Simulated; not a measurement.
Structure of molten Ga48O70 (periodic cell): The frame is taken from the liquid, at a set temperature of 2400 K (mean kinetic temperature of the stretch 2411 K), run with the CHGNet potential and a short-range wall. O atoms were pushed apart under 1.9 Å during the dynamics, to hinder bonds among them. The volume is set by the preparation, not predicted. It is a model cell: composition and starting density were chosen by hand, and all elements were melted together. Formal charges leave 4 electrons over. The stretch lasted under a few ps.

```
Ga24O35
1.0
   11.70756     0.00000     0.00000
    0.00000    11.70756     0.00000
    0.00000     0.00000    11.70756
Ga O
48 70
Direct
  0.96015   0.57347   0.77179
  0.55701   0.80324   0.07989
  0.92634   0.66891   0.02105
  0.56230   0.64578   0.46043
  0.56739   0.40752   0.82971
  0.59258   0.93351   0.45801
  0.86813   0.44300   0.03215
  0.56099   0.68646   0.68113
  0.26241   0.08081   0.69823
  0.12760   0.46949   0.95951
  0.37868   0.93566   0.23296
  0.81046   0.21270   0.10716
  0.50322   0.41996   0.52973
  0.07851   0.60021   0.46511
  0.66835   0.35574   0.33975
  0.23189   0.19809   0.94048
  0.94159   0.16022   0.87753
  0.82614   0.97808   0.50549
  0.57875   0.17593   0.61621
  0.84034   0.60244   0.27611
  0.33784   0.35576   0.72478
  0.35232   0.22090   0.16988
  0.58489   0.01421   0.10965
  0.29387   0.81200   0.50537
  0.93939   0.78960   0.66590
  0.37052   0.84539   0.74571
  0.06963   0.91909   0.08869
  0.75226   0.65133   0.85379
  0.07489   0.08971   0.35964
  0.67154   0.90653   0.75080
  0.85471   0.53601   0.52418
  0.88767   0.21941   0.37177
  0.23765   0.71324   0.24417
  0.57125   0.29211   0.08067
  0.96919   0.84034   0.34635
  0.21896   0.44447   0.24198
  0.33164   0.81465   0.00252
  0.46506   0.12634   0.83185
  0.07591   0.24850   0.12090
  0.13266   0.73563   0.82287
  0.39864   0.13208   0.47359
  0.32291   0.56650   0.47502
  0.81971   0.32037   0.65939
  0.34030   0.57113   0.90711
  0.84047   0.93208   0.01672
  0.68024   0.79944   0.26405
  0.71336   0.19494   0.88968
  0.10719   0.30155   0.53786
  0.02304   0.23529   0.27948
  0.40773   0.16256   0.63750
  0.94628   0.23670   0.72854
  0.49690   0.33303   0.70758
  0.77670   0.21050   0.26874
  0.02117   0.97236   0.25759
  0.46736   0.52415   0.40225
  0.34850   0.67059   0.03600
  0.14455   0.32301   0.97874
  0.91928   0.33960   0.11838
  0.16281   0.48464   0.10883
  0.43301   0.07360   0.15493
  0.57347   0.56215   0.58346
  0.85356   0.65832   0.70601
  0.21303   0.16916   0.10334
  0.95519   0.88230   0.50990
  0.28298   0.85450   0.31782
  0.24327   0.92861   0.12786
  0.82537   0.91972   0.66936
  0.91838   0.08875   0.45462
  0.55915   0.30235   0.24336
  0.80516   0.56705   0.97411
  0.91800   0.55021   0.13442
  0.32277   0.94565   0.60496
  0.94407   0.81283   0.07435
  0.96694   0.44740   0.89611
  0.36738   0.47527   0.60140
  0.18579   0.08823   0.84468
  0.41907   0.32133   0.07135
  0.07700   0.70156   0.27573
  0.49097   0.86305   0.97033
  0.68053   0.74464   0.12596
  0.73251   0.92427   0.40064
  0.35375   0.99014   0.79683
  0.17717   0.81819   0.94654
  0.47523   0.02318   0.38670
  0.83732   0.26810   0.93663
  0.33904   0.71271   0.80777
  0.55446   0.78612   0.39861
  0.15490   0.45083   0.41319
  0.60948   0.09125   0.80547
  0.41160   0.72897   0.56236
  0.70573   0.24463   0.73098
  0.37544   0.22119   0.86084
  0.74439   0.52016   0.35738
  0.72340   0.80899   0.86195
  0.65715   0.18115   0.04448
  0.19181   0.70815   0.45941
  0.53572   0.81738   0.70669
  0.19365   0.29486   0.67370
  0.60770   0.57371   0.79885
  0.60693   0.03169   0.57332
  0.58870   0.30320   0.48431
  0.18426   0.57622   0.86933
  0.53806   0.90132   0.20614
  0.66031   0.37192   0.94736
  0.75885   0.95927   0.15357
  0.98435   0.69307   0.88066
  0.91845   0.64309   0.42730
  0.97321   0.10908   0.04279
  0.01296   0.57409   0.62604
  0.27302   0.29775   0.29578
  0.82245   0.47677   0.68402
  0.21264   0.15049   0.44591
  0.28600   0.57259   0.30750
  0.41859   0.44153   0.88052
  0.83727   0.76465   0.28147
  0.79744   0.01570   0.91571
  0.86471   0.32678   0.50377
  0.11021   0.82164   0.69484
```

All values below come from PBE, scalar-relativistic without spin-orbit coupling (plane waves to 420 eV, PAW). Sampling: the zone centre alone; Fermi-Dirac width 0.1 eV; no spin polarisation.

**Question.** What static pressure (without the ions' kinetic part) does the frame have on this sampling and cutoff?

**Answer.** 1.75 GPa

**Question.** Give the DFT forces beside those of the CHGNet potential, and the mean absolute difference of the components.

**Answer.** 
```json
[
 {"atom": "Ga1", "Fx": "0.86", "Fy": "-4.93", "Fz": "1.44", "Fx CHGNet": "0.15", "Fy CHGNet": "-4.01", "Fz CHGNet": "1.60"},
 {"atom": "Ga2", "Fx": "0.08", "Fy": "-3.09", "Fz": "-0.19", "Fx CHGNet": "0.06", "Fy CHGNet": "-2.30", "Fz CHGNet": "0.38"},
 {"atom": "Ga3", "Fx": "0.09", "Fy": "-0.95", "Fz": "1.94", "Fx CHGNet": "-0.03", "Fy CHGNet": "-1.04", "Fz CHGNet": "1.79"},
 {"atom": "Ga4", "Fx": "-1.85", "Fy": "-0.03", "Fz": "-2.78", "Fx CHGNet": "-1.59", "Fy CHGNet": "0.12", "Fz CHGNet": "-1.96"},
 {"atom": "Ga5", "Fx": "0.04", "Fy": "2.28", "Fz": "-0.43", "Fx CHGNet": "0.01", "Fy CHGNet": "2.01", "Fz CHGNet": "0.07"},
 {"atom": "Ga6", "Fx": "-2.64", "Fy": "0.63", "Fz": "-1.08", "Fx CHGNet": "-2.45", "Fy CHGNet": "0.40", "Fz CHGNet": "-0.92"},
 {"atom": "Ga7", "Fx": "0.08", "Fy": "-0.37", "Fz": "-3.88", "Fx CHGNet": "0.15", "Fy CHGNet": "-0.66", "Fz CHGNet": "-3.70"},
 {"atom": "Ga8", "Fx": "0.10", "Fy": "-9.31", "Fz": "0.80", "Fx CHGNet": "0.29", "Fy CHGNet": "-8.65", "Fz CHGNet": "0.17"},
 {"atom": "Ga9", "Fx": "-0.42", "Fy": "-0.52", "Fz": "0.42", "Fx CHGNet": "-0.22", "Fy CHGNet": "-0.63", "Fz CHGNet": "0.55"},
 {"atom": "Ga10", "Fx": "-2.86", "Fy": "-0.05", "Fz": "0.17", "Fx CHGNet": "-2.78", "Fy CHGNet": "-0.02", "Fz CHGNet": "0.27"},
 {"atom": "Ga11", "Fx": "-0.20", "Fy": "2.70", "Fz": "-0.06", "Fx CHGNet": "0.03", "Fy CHGNet": "2.59", "Fz CHGNet": "0.03"},
 {"atom": "Ga12", "Fx": "2.34", "Fy": "-0.43", "Fz": "0.68", "Fx CHGNet": "2.22", "Fy CHGNet": "-0.03", "Fz CHGNet": "0.21"},
 {"atom": "Ga13", "Fx": "-1.34", "Fy": "1.40", "Fz": "1.29", "Fx CHGNet": "-1.15", "Fy CHGNet": "1.57", "Fz CHGNet": "1.09"},
 {"atom": "Ga14", "Fx": "-0.22", "Fy": "-0.98", "Fz": "-0.25", "Fx CHGNet": "-0.46", "Fy CHGNet": "-0.95", "Fz CHGNet": "-0.43"},
 {"atom": "Ga15", "Fx": "-0.19", "Fy": "-0.66", "Fz": "-0.43", "Fx CHGNet": "-0.39", "Fy CHGNet": "-0.46", "Fz CHGNet": "-0.66"},
 {"atom": "Ga16", "Fx": "0.40", "Fy": "-0.15", "Fz": "0.19", "Fx CHGNet": "0.52", "Fy CHGNet": "-0.36", "Fz CHGNet": "-0.07"},
 {"atom": "Ga17", "Fx": "1.08", "Fy": "0.43", "Fz": "-1.16", "Fx CHGNet": "0.10", "Fy CHGNet": "0.41", "Fz CHGNet": "-0.57"},
 {"atom": "Ga18", "Fx": "1.50", "Fy": "-0.96", "Fz": "2.82", "Fx CHGNet": "1.49", "Fy CHGNet": "-1.22", "Fz CHGNet": "2.60"},
 {"atom": "Ga19", "Fx": "0.98", "Fy": "2.26", "Fz": "1.89", "Fx CHGNet": "0.83", "Fy CHGNet": "2.04", "Fz CHGNet": "1.53"},
 {"atom": "Ga20", "Fx": "3.21", "Fy": "1.40", "Fz": "-1.67", "Fx CHGNet": "3.00", "Fy CHGNet": "1.68", "Fz CHGNet": "-1.75"},
 {"atom": "Ga21", "Fx": "-0.35", "Fy": "0.05", "Fz": "-0.49", "Fx CHGNet": "-0.17", "Fy CHGNet": "0.00", "Fz CHGNet": "-0.07"},
 {"atom": "Ga22", "Fx": "-0.60", "Fy": "0.67", "Fz": "1.46", "Fx CHGNet": "-0.49", "Fy CHGNet": "0.46", "Fz CHGNet": "1.24"},
 {"atom": "Ga23", "Fx": "1.63", "Fy": "3.12", "Fz": "-0.01", "Fx CHGNet": "1.86", "Fy CHGNet": "2.08", "Fz CHGNet": "0.17"},
 {"atom": "Ga24", "Fx": "-0.03", "Fy": "2.84", "Fz": "-0.11", "Fx CHGNet": "-0.01", "Fy CHGNet": "2.54", "Fz CHGNet": "-0.13"},
 {"atom": "Ga25", "Fx": "1.08", "Fy": "2.45", "Fz": "-1.41", "Fx CHGNet": "0.86", "Fy CHGNet": "2.31", "Fz CHGNet": "-1.42"},
 {"atom": "Ga26", "Fx": "0.57", "Fy": "1.46", "Fz": "-1.74", "Fx CHGNet": "0.41", "Fy CHGNet": "0.84", "Fz CHGNet": "-1.45"},
 {"atom": "Ga27", "Fx": "2.67", "Fy": "0.25", "Fz": "0.67", "Fx CHGNet": "2.29", "Fy CHGNet": "0.00", "Fz CHGNet": "0.86"},
 {"atom": "Ga28", "Fx": "-2.49", "Fy": "0.00", "Fz": "-1.88", "Fx CHGNet": "-2.07", "Fy CHGNet": "-0.03", "Fz CHGNet": "-1.77"},
 {"atom": "Ga29", "Fx": "1.09", "Fy": "0.69", "Fz": "0.16", "Fx CHGNet": "0.81", "Fy CHGNet": "0.50", "Fz CHGNet": "0.03"},
 {"atom": "Ga30", "Fx": "1.67", "Fy": "1.28", "Fz": "0.22", "Fx CHGNet": "1.40", "Fy CHGNet": "0.70", "Fz CHGNet": "0.03"},
 {"atom": "Ga31", "Fx": "0.03", "Fy": "-1.58", "Fz": "2.75", "Fx CHGNet": "0.21", "Fy CHGNet": "-1.29", "Fz CHGNet": "2.41"},
 {"atom": "Ga32", "Fx": "0.66", "Fy": "1.33", "Fz": "1.27", "Fx CHGNet": "0.76", "Fy CHGNet": "1.19", "Fz CHGNet": "1.26"},
 {"atom": "Ga33", "Fx": "-1.93", "Fy": "-0.23", "Fz": "1.32", "Fx CHGNet": "-1.96", "Fy CHGNet": "-0.41", "Fz CHGNet": "1.43"},
 {"atom": "Ga34", "Fx": "-3.54", "Fy": "5.02", "Fz": "1.48", "Fx CHGNet": "-3.07", "Fy CHGNet": "4.72", "Fz CHGNet": "1.44"},
 {"atom": "Ga35", "Fx": "0.98", "Fy": "-1.36", "Fz": "-0.34", "Fx CHGNet": "0.78", "Fy CHGNet": "-1.38", "Fz CHGNet": "-0.20"},
 {"atom": "Ga36", "Fx": "0.86", "Fy": "-1.50", "Fz": "2.29", "Fx CHGNet": "0.65", "Fy CHGNet": "-1.42", "Fz CHGNet": "1.80"},
 {"atom": "Ga37", "Fx": "-2.87", "Fy": "2.75", "Fz": "-1.12", "Fx CHGNet": "-2.27", "Fy CHGNet": "2.29", "Fz CHGNet": "-0.97"},
 {"atom": "Ga38", "Fx": "3.35", "Fy": "-7.40", "Fz": "-2.10", "Fx CHGNet": "2.49", "Fy CHGNet": "-6.89", "Fz CHGNet": "-1.68"},
 {"atom": "Ga39", "Fx": "-1.37", "Fy": "-0.03", "Fz": "0.00", "Fx CHGNet": "-1.55", "Fy CHGNet": "0.08", "Fz CHGNet": "-0.15"},
 {"atom": "Ga40", "Fx": "1.53", "Fy": "0.51", "Fz": "0.75", "Fx CHGNet": "1.42", "Fy CHGNet": "0.34", "Fz CHGNet": "0.57"},
 {"atom": "Ga41", "Fx": "-2.46", "Fy": "-0.99", "Fz": "-0.74", "Fx CHGNet": "-2.25", "Fy CHGNet": "-0.97", "Fz CHGNet": "-0.40"},
 {"atom": "Ga42", "Fx": "-0.76", "Fy": "0.11", "Fz": "-1.02", "Fx CHGNet": "-0.58", "Fy CHGNet": "0.27", "Fz CHGNet": "-1.16"},
 {"atom": "Ga43", "Fx": "2.46", "Fy": "-0.51", "Fz": "0.89", "Fx CHGNet": "2.43", "Fy CHGNet": "-0.30", "Fz CHGNet": "0.81"},
 {"atom": "Ga44", "Fx": "0.77", "Fy": "2.15", "Fz": "0.11", "Fx CHGNet": "0.66", "Fy CHGNet": "2.05", "Fz CHGNet": "0.39"},
 {"atom": "Ga45", "Fx": "0.54", "Fy": "-3.24", "Fz": "4.94", "Fx CHGNet": "0.16", "Fy CHGNet": "-2.98", "Fz CHGNet": "5.24"},
 {"atom": "Ga46", "Fx": "1.79", "Fy": "3.02", "Fz": "3.25", "Fx CHGNet": "1.35", "Fy CHGNet": "2.90", "Fz CHGNet": "2.63"},
 {"atom": "Ga47", "Fx": "-1.54", "Fy": "-0.72", "Fz": "-2.29", "Fx CHGNet": "-1.02", "Fy CHGNet": "-0.44", "Fz CHGNet": "-1.79"},
 {"atom": "Ga48", "Fx": "0.95", "Fy": "0.08", "Fz": "-0.62", "Fx CHGNet": "1.78", "Fy CHGNet": "0.08", "Fz CHGNet": "-0.49"},
 {"atom": "O49", "Fx": "0.65", "Fy": "-1.58", "Fz": "0.86", "Fx CHGNet": "0.51", "Fy CHGNet": "-1.60", "Fz CHGNet": "1.13"},
 {"atom": "O50", "Fx": "-0.22", "Fy": "-0.44", "Fz": "-1.47", "Fx CHGNet": "-0.20", "Fy CHGNet": "-0.54", "Fz CHGNet": "-1.65"},
 {"atom": "O51", "Fx": "-0.06", "Fy": "-1.09", "Fz": "0.87", "Fx CHGNet": "0.02", "Fy CHGNet": "-1.08", "Fz CHGNet": "0.64"},
 {"atom": "O52", "Fx": "1.52", "Fy": "0.23", "Fz": "-0.88", "Fx CHGNet": "1.38", "Fy CHGNet": "0.15", "Fz CHGNet": "-1.29"},
 {"atom": "O53", "Fx": "-1.43", "Fy": "0.91", "Fz": "-0.70", "Fx CHGNet": "-1.36", "Fy CHGNet": "0.83", "Fz CHGNet": "-0.55"},
 {"atom": "O54", "Fx": "0.35", "Fy": "-0.68", "Fz": "0.53", "Fx CHGNet": "0.56", "Fy CHGNet": "-0.66", "Fz CHGNet": "0.41"},
 {"atom": "O55", "Fx": "1.10", "Fy": "0.03", "Fz": "0.27", "Fx CHGNet": "0.86", "Fy CHGNet": "-0.15", "Fz CHGNet": "0.37"},
 {"atom": "O56", "Fx": "1.01", "Fy": "-2.20", "Fz": "1.64", "Fx CHGNet": "1.05", "Fy CHGNet": "-2.36", "Fz CHGNet": "1.21"},
 {"atom": "O57", "Fx": "-0.32", "Fy": "-3.01", "Fz": "-0.70", "Fx CHGNet": "-0.18", "Fy CHGNet": "-2.94", "Fz CHGNet": "-0.62"},
 {"atom": "O58", "Fx": "0.75", "Fy": "-3.91", "Fz": "2.58", "Fx CHGNet": "0.91", "Fy CHGNet": "-3.98", "Fz CHGNet": "2.46"},
 {"atom": "O59", "Fx": "-0.27", "Fy": "1.18", "Fz": "0.64", "Fx CHGNet": "0.00", "Fy CHGNet": "0.82", "Fz CHGNet": "1.08"},
 {"atom": "O60", "Fx": "0.30", "Fy": "0.57", "Fz": "-0.32", "Fx CHGNet": "0.23", "Fy CHGNet": "0.60", "Fz CHGNet": "-0.35"},
 {"atom": "O61", "Fx": "2.38", "Fy": "0.14", "Fz": "1.41", "Fx CHGNet": "2.10", "Fy CHGNet": "0.14", "Fz CHGNet": "1.12"},
 {"atom": "O62", "Fx": "-3.30", "Fy": "4.60", "Fz": "0.10", "Fx CHGNet": "-2.83", "Fy CHGNet": "4.20", "Fz CHGNet": "0.74"},
 {"atom": "O63", "Fx": "0.27", "Fy": "-0.85", "Fz": "-0.45", "Fx CHGNet": "0.36", "Fy CHGNet": "-0.64", "Fz CHGNet": "-0.44"},
 {"atom": "O64", "Fx": "0.83", "Fy": "-2.10", "Fz": "-1.55", "Fx CHGNet": "0.61", "Fy CHGNet": "-2.03", "Fz CHGNet": "-1.61"},
 {"atom": "O65", "Fx": "0.51", "Fy": "-1.76", "Fz": "2.64", "Fx CHGNet": "0.64", "Fy CHGNet": "-1.58", "Fz CHGNet": "2.55"},
 {"atom": "O66", "Fx": "0.48", "Fy": "-1.42", "Fz": "-1.45", "Fx CHGNet": "0.28", "Fy CHGNet": "-1.37", "Fz CHGNet": "-1.79"},
 {"atom": "O67", "Fx": "-1.98", "Fy": "0.04", "Fz": "-0.21", "Fx CHGNet": "-1.62", "Fy CHGNet": "-0.13", "Fz CHGNet": "0.00"},
 {"atom": "O68", "Fx": "1.45", "Fy": "1.81", "Fz": "-1.01", "Fx CHGNet": "1.80", "Fy CHGNet": "2.15", "Fz CHGNet": "-1.29"},
 {"atom": "O69", "Fx": "1.11", "Fy": "0.80", "Fz": "-0.46", "Fx CHGNet": "1.18", "Fy CHGNet": "0.67", "Fz CHGNet": "-0.09"},
 {"atom": "O70", "Fx": "-2.64", "Fy": "3.52", "Fz": "-2.02", "Fx CHGNet": "-2.69", "Fy CHGNet": "3.50", "Fz CHGNet": "-2.14"},
 {"atom": "O71", "Fx": "0.44", "Fy": "2.79", "Fz": "3.27", "Fx CHGNet": "0.44", "Fy CHGNet": "3.08", "Fz CHGNet": "3.35"},
 {"atom": "O72", "Fx": "-1.22", "Fy": "-1.67", "Fz": "-1.46", "Fx CHGNet": "-1.10", "Fy CHGNet": "-1.77", "Fz CHGNet": "-1.96"},
 {"atom": "O73", "Fx": "-0.36", "Fy": "2.24", "Fz": "-0.29", "Fx CHGNet": "0.05", "Fy CHGNet": "2.43", "Fz CHGNet": "-0.59"},
 {"atom": "O74", "Fx": "1.86", "Fy": "1.90", "Fz": "-0.37", "Fx CHGNet": "1.99", "Fy CHGNet": "1.90", "Fz CHGNet": "-0.65"},
 {"atom": "O75", "Fx": "-0.94", "Fy": "-0.75", "Fz": "-0.14", "Fx CHGNet": "-1.31", "Fy CHGNet": "-0.92", "Fz CHGNet": "0.00"},
 {"atom": "O76", "Fx": "-2.09", "Fy": "0.38", "Fz": "-1.19", "Fx CHGNet": "-1.93", "Fy CHGNet": "1.02", "Fz CHGNet": "-0.91"},
 {"atom": "O77", "Fx": "0.16", "Fy": "-0.64", "Fz": "-0.36", "Fx CHGNet": "-0.08", "Fy CHGNet": "-0.69", "Fz CHGNet": "-0.22"},
 {"atom": "O78", "Fx": "-0.34", "Fy": "1.40", "Fz": "-0.11", "Fx CHGNet": "-0.38", "Fy CHGNet": "1.34", "Fz CHGNet": "0.12"},
 {"atom": "O79", "Fx": "-2.70", "Fy": "2.06", "Fz": "-2.51", "Fx CHGNet": "-2.90", "Fy CHGNet": "1.69", "Fz CHGNet": "-2.38"},
 {"atom": "O80", "Fx": "1.10", "Fy": "-3.28", "Fz": "-1.24", "Fx CHGNet": "0.97", "Fy CHGNet": "-3.03", "Fz CHGNet": "-1.04"},
 {"atom": "O81", "Fx": "-0.50", "Fy": "-0.45", "Fz": "-1.37", "Fx CHGNet": "-0.45", "Fy CHGNet": "-0.52", "Fz CHGNet": "-1.46"},
 {"atom": "O82", "Fx": "2.80", "Fy": "0.61", "Fz": "2.14", "Fx CHGNet": "2.77", "Fy CHGNet": "0.62", "Fz CHGNet": "1.95"},
 {"atom": "O83", "Fx": "0.10", "Fy": "1.03", "Fz": "1.06", "Fx CHGNet": "-0.17", "Fy CHGNet": "1.28", "Fz CHGNet": "1.23"},
 {"atom": "O84", "Fx": "-0.87", "Fy": "-0.05", "Fz": "0.09", "Fx CHGNet": "-1.09", "Fy CHGNet": "0.13", "Fz CHGNet": "0.36"},
 {"atom": "O85", "Fx": "1.09", "Fy": "-0.90", "Fz": "1.10", "Fx CHGNet": "0.75", "Fy CHGNet": "-1.40", "Fz CHGNet": "1.05"},
 {"atom": "O86", "Fx": "-0.15", "Fy": "-0.52", "Fz": "0.23", "Fx CHGNet": "0.01", "Fy CHGNet": "-0.38", "Fz CHGNet": "-0.12"},
 {"atom": "O87", "Fx": "1.51", "Fy": "-0.39", "Fz": "-1.27", "Fx CHGNet": "1.50", "Fy CHGNet": "-0.18", "Fz CHGNet": "-1.29"},
 {"atom": "O88", "Fx": "-1.32", "Fy": "1.14", "Fz": "1.83", "Fx CHGNet": "-1.53", "Fy CHGNet": "0.74", "Fz CHGNet": "2.50"},
 {"atom": "O89", "Fx": "-0.51", "Fy": "-1.84", "Fz": "0.65", "Fx CHGNet": "-0.17", "Fy CHGNet": "-1.85", "Fz CHGNet": "0.57"},
 {"atom": "O90", "Fx": "0.05", "Fy": "-1.99", "Fz": "-0.74", "Fx CHGNet": "0.02", "Fy CHGNet": "-2.05", "Fz CHGNet": "-0.70"},
 {"atom": "O91", "Fx": "-1.22", "Fy": "0.23", "Fz": "-1.65", "Fx CHGNet": "-0.83", "Fy CHGNet": "0.28", "Fz CHGNet": "-1.70"},
 {"atom": "O92", "Fx": "-5.93", "Fy": "5.88", "Fz": "2.21", "Fx CHGNet": "-5.61", "Fy CHGNet": "5.67", "Fz CHGNet": "1.90"},
 {"atom": "O93", "Fx": "-2.10", "Fy": "-2.25", "Fz": "1.38", "Fx CHGNet": "-1.79", "Fy CHGNet": "-2.50", "Fz CHGNet": "1.43"},
 {"atom": "O94", "Fx": "0.17", "Fy": "-1.25", "Fz": "1.07", "Fx CHGNet": "0.08", "Fy CHGNet": "-1.36", "Fz CHGNet": "0.60"},
 {"atom": "O95", "Fx": "1.93", "Fy": "-4.75", "Fz": "0.18", "Fx CHGNet": "2.11", "Fy CHGNet": "-4.47", "Fz CHGNet": "0.09"},
 {"atom": "O96", "Fx": "0.58", "Fy": "-1.37", "Fz": "1.28", "Fx CHGNet": "0.60", "Fy CHGNet": "-0.96", "Fz CHGNet": "1.73"},
 {"atom": "O97", "Fx": "0.34", "Fy": "8.20", "Fz": "1.65", "Fx CHGNet": "0.13", "Fy CHGNet": "8.00", "Fz CHGNet": "1.94"},
 {"atom": "O98", "Fx": "1.71", "Fy": "-0.03", "Fz": "0.73", "Fx CHGNet": "1.40", "Fy CHGNet": "0.09", "Fz CHGNet": "0.04"},
 {"atom": "O99", "Fx": "0.79", "Fy": "1.40", "Fz": "0.39", "Fx CHGNet": "0.87", "Fy CHGNet": "1.42", "Fz CHGNet": "0.41"},
 {"atom": "O100", "Fx": "1.40", "Fy": "-0.15", "Fz": "1.63", "Fx CHGNet": "0.98", "Fy CHGNet": "0.13", "Fz CHGNet": "1.73"},
 {"atom": "O101", "Fx": "0.96", "Fy": "-1.38", "Fz": "0.01", "Fx CHGNet": "1.01", "Fy CHGNet": "-1.29", "Fz CHGNet": "0.16"},
 {"atom": "O102", "Fx": "0.54", "Fy": "0.10", "Fz": "-1.09", "Fx CHGNet": "0.44", "Fy CHGNet": "0.28", "Fz CHGNet": "-1.24"},
 {"atom": "O103", "Fx": "-0.42", "Fy": "-2.20", "Fz": "1.37", "Fx CHGNet": "-0.24", "Fy CHGNet": "-1.93", "Fz CHGNet": "1.08"},
 {"atom": "O104", "Fx": "-1.42", "Fy": "-0.76", "Fz": "0.80", "Fx CHGNet": "-1.58", "Fy CHGNet": "-0.88", "Fz CHGNet": "0.60"},
 {"atom": "O105", "Fx": "-1.91", "Fy": "0.79", "Fz": "-1.08", "Fx CHGNet": "-2.28", "Fy CHGNet": "0.87", "Fz CHGNet": "-1.16"},
 {"atom": "O106", "Fx": "0.48", "Fy": "0.06", "Fz": "-0.98", "Fx CHGNet": "0.54", "Fy CHGNet": "-0.08", "Fz CHGNet": "-1.01"},
 {"atom": "O107", "Fx": "0.90", "Fy": "-1.74", "Fz": "0.49", "Fx CHGNet": "0.86", "Fy CHGNet": "-1.75", "Fz CHGNet": "0.73"},
 {"atom": "O108", "Fx": "0.24", "Fy": "0.44", "Fz": "-0.35", "Fx CHGNet": "0.35", "Fy CHGNet": "0.66", "Fz CHGNet": "-0.35"},
 {"atom": "O109", "Fx": "2.24", "Fy": "-0.25", "Fz": "-3.07", "Fx CHGNet": "2.51", "Fy CHGNet": "-0.50", "Fz CHGNet": "-3.66"},
 {"atom": "O110", "Fx": "0.92", "Fy": "0.63", "Fz": "-2.03", "Fx CHGNet": "0.91", "Fy CHGNet": "0.84", "Fz CHGNet": "-2.21"},
 {"atom": "O111", "Fx": "-0.60", "Fy": "-1.68", "Fz": "-1.82", "Fx CHGNet": "-0.60", "Fy CHGNet": "-1.51", "Fz CHGNet": "-1.71"},
 {"atom": "O112", "Fx": "-0.67", "Fy": "-0.95", "Fz": "0.64", "Fx CHGNet": "-1.10", "Fy CHGNet": "-0.67", "Fz CHGNet": "0.58"},
 {"atom": "O113", "Fx": "0.66", "Fy": "1.61", "Fz": "-1.06", "Fx CHGNet": "0.86", "Fy CHGNet": "1.63", "Fz CHGNet": "-1.22"},
 {"atom": "O114", "Fx": "-1.91", "Fy": "0.76", "Fz": "-0.93", "Fx CHGNet": "-1.76", "Fy CHGNet": "1.02", "Fz CHGNet": "-1.07"},
 {"atom": "O115", "Fx": "-0.61", "Fy": "-0.46", "Fz": "-0.22", "Fx CHGNet": "-0.28", "Fy CHGNet": "-0.51", "Fz CHGNet": "0.06"},
 {"atom": "O116", "Fx": "-1.02", "Fy": "4.93", "Fz": "-5.16", "Fx CHGNet": "-0.78", "Fy CHGNet": "5.10", "Fz CHGNet": "-4.99"},
 {"atom": "O117", "Fx": "-0.24", "Fy": "0.52", "Fz": "-1.51", "Fx CHGNet": "-0.22", "Fy CHGNet": "0.43", "Fz CHGNet": "-1.32"},
 {"atom": "O118", "Fx": "-2.17", "Fy": "-1.12", "Fz": "0.07", "Fx CHGNet": "-2.26", "Fy CHGNet": "-1.20", "Fz CHGNet": "-0.01"}
]
```
(forces in eV/Å)
Mean absolute difference 0.212 eV/Å against an r.m.s. DFT component of 1.81 eV/Å.
